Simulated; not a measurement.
**TaSi2 (model structure, started from the Al2Cu type, I4/mcm, No. 140, 6 atoms in the cell): properties by level of theory**

```tsv
level (code)	equilibrium lattice constant a (Å)	c axis length (Å)	enthalpy of formation (eV/atom)
PBE	___	5.421	0.032
PBEsol	6.076	5.343	___
PBE-D3(BJ)	6.041	5.378	-0.023
```

### Question
Complete the blanks.

### Answer

- PBE, equilibrium lattice constant a (Å): 6.112
- PBEsol, enthalpy of formation (eV/atom): -0.035

The program's density-functional and Hartree–Fock values are scalar-relativistic unless marked +SOC, with PAW data made under PBE.

Computed values are for the static lattice.

A model structure was made by putting elements into a prototype or built by hand; it is no filed structure, need not be a known phase, and can be a saddle point held by its symmetry.
